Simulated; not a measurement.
System: L1₂ (Cu3Au-type) Pt3Co. Method: PBE-D4 (PAW).

Run with plane-wave cutoff 520 eV, 14×14×14 k mesh, Fermi–Dirac smearing 0.05 eV, spin-polarised with parallel moments, scalar-relativistic PAW data made under PBE.

Properties against volume:

```
V (Å³/atom)  P (GPa)  moment (μB per cell of 4 atoms)
-----------  -------  -------------------------------
13.400         18.20                             2.62
13.685         11.35                             2.69
13.970          5.32                             2.75
14.255          0.00                             2.81
14.540         -4.69                             2.87
14.825         -8.81                             2.93
15.110        -12.44                             2.99
```
